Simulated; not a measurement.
DFT, r2SCAN, plane waves, the program's default PAW files: ZrS, long cell, atoms displaced (from the phase in space group 129, mp-7859) (S10Zr10), 20 atoms. Basis and mesh were picked for this test and aren't claimed converged.

```json
{
  "cell": "3.59, 3.59, 28.00 Å; 90, 90, 90°",
  "distance_to_the_nearest_atom": "2.52 to 2.62 Å",
  "task": "single point",
  "k mesh": "4×4×1",
  "hamiltonian.xc": "r2scan",
  "kind_of_files": "paw",
  "scf.occupations.method": "gaussian",
  "scf.occupations.width": "0.05 eV",
  "scf.initial_density.chi_scale": "0.1",
  "output.forces": "true",
  "binding of workers (--pin)": "off",
  "k-point pools (--kpoint-pools)": "1",
  "memory maximum (--max-ram)": "8GiB",
  "accuracy": "medium (default)",
  "basis.precision": "auto (default)",
  "basis.xc_grid": "4 (default)",
  "scf.eigensolver.kind": "auto (default)",
  "scf.convergence.dr2_threshold": "3.60353e-07 (default)",
  "scf.lower_state_search": "light (default)",
  "k-points after symmetry": "10",
  "bands_at_the_start": "110",
  "electrons": "180",
  "plane waves at Γ": "9207",
  "cutoff (eV)": "500",
  "FFT grid": "27×27×216",
  "symmetry_operations": "1"
}
```

Settings of this run: scf.mixing.algorithm = auto, scf.mixing.preconditioner = resta, scf.algorithm = auto; 4 threads.

```tsv
iteration	dr2 (eV)	Hψ
1	4.63e1	4297
2	1.37e4	9127
3	3.61e2	5067
4	1.29e2	2954
5	2.16e2	2928
6	5.03e1	2228
7	3.11e0	1616
8	1.91e1	1654
9	1.95e1	1756
10	2.14e1	1363
11	1.03e1	1395
12	5.87e0	1186
13	7.35e-1	1045
14	4.02e-1	1112
15	4.27e-1	1057
16	1.21e-1	1079
17	4.25e-1	990
18	5.70e-2	1016
19	4.97e-3	990
20	1.86e-1	1067
21	4.46e-3	1049
22	9.18e-3	1041
23	2.25e-4	990
24	1.35e-3	1270
25	5.34e-3	1262
26	3.43e-3	1225
27	1.71e-4	992
28	9.06e-5	990
29	1.47e-3	992
30	1.62e-5	1000
31	6.00e-5	994
32	1.43e-4	1007
33	1.29e-6	990
34	5.89e-6	1179
35	9.59e-7	1001
36	2.37e-7	5754
```

It converged after 36 SCF iterations (all cycles of the run, searches included).

The cycle is slow. Which setting should be changed?

Several could match; the one computed here: scf.mixing.preconditioner = kerker_dos (13 SCF iterations (all cycles of the run, searches included)) or scf.mixing.preconditioner = ldos (13 SCF iterations (all cycles of the run, searches included)) or scf.mixing.preconditioner = auto (default) (14 SCF iterations (all cycles of the run, searches included)) or scf.mixing.preconditioner = kerker (14 SCF iterations (all cycles of the run, searches included)), all else kept. The other changes of this size gave: scf.mixing.preconditioner = local_kerker (22); scf.mixing.preconditioner = none (36). The first change moves the result by: energy under 0.001 meV/atom, forces (largest component) 0.37 meV/Å. Counts are of single runs.

Keys are those of the program.
